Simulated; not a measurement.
All values below come from PBE (plane waves to 420 eV, PAW).

Electrostatic potential energy of an electron, averaged over planes parallel to the surface, in eV from the Fermi level, for the (000-1) surface of 4H silicon carbide, C-terminated, Br on every top atom (bottom of the slab: 1 H on 1 bottom site):

(z (Å), V (eV)): (3.79, 3.37); (4.08, 3.37); (4.38, 3.37); (4.67, 3.37); (4.96, 3.37); (5.25, 3.37); (5.54, 3.37); (5.83, 3.37); (6.12, 3.36); (6.42, 3.35); (6.71, 3.32); (7.00, 3.24); (7.29, 3.04); (7.58, 2.57); (7.88, 1.11); (8.17, -0.59); (8.46, -0.03); (8.75, -1.48); (9.04, -6.27); (9.33, -12.16); (9.62, -15.72); (9.92, -17.51); (10.21, -15.95); (10.50, -10.02); (10.79, -3.69); (11.08, -1.33); (11.38, -3.24); (11.67, -8.65); (11.96, -13.83); (12.25, -16.60); (12.54, -17.59); (12.83, -14.36); (13.12, -7.81); (13.42, -2.36); (13.71, -1.65); (14.00, -4.80); (14.29, -10.65); (14.58, -15.05); (14.88, -17.28); (15.17, -17.19); (15.46, -12.53); (15.75, -5.90); (16.04, -1.73); (16.33, -2.32); (16.62, -6.68); (16.92, -12.50); (17.21, -16.30); (17.50, -18.36); (17.79, -16.47); (18.08, -10.06); (18.38, -3.50); (18.67, -0.67); (18.96, -1.69); (19.25, -7.93); (19.54, -14.13); (19.83, -15.80); (20.12, -12.77); (20.42, -5.77); (20.71, 0.11); (21.00, 1.91); (21.29, 2.61); (21.58, 2.86); (21.88, 2.95); (22.17, 2.98); (22.46, 2.99); (22.75, 3.00); (23.04, 3.00); (23.33, 3.00); (23.62, 3.00); (23.92, 3.00); (24.21, 3.00)

Set-up: 10 atoms, 11.7 Å thick at the start with caps and adatoms (thin: gaps and levels are the slab's own); mesh 10x10x1; 0.025 eV smearing; dipole correction on; 2 atoms held, the rest relaxed; start symmetry kept, larger cells not searched; no spin (no spin-polarised run to compare, though such a face may carry moments), no spin-orbit, no U. The slab shows no gap on its mesh. It is one candidate, not shown to be the stable structure of the face.

The surface cell has an area of 8.29 Å². What dipole along the normal does the step between the two vacuum levels imply?

the top vacuum level lies 0.37 eV below the bottom one; p = −ε₀ A ΔV (ε₀ = 0.005526 e/(V·Å)) gives 0.02 e·Å a cell.
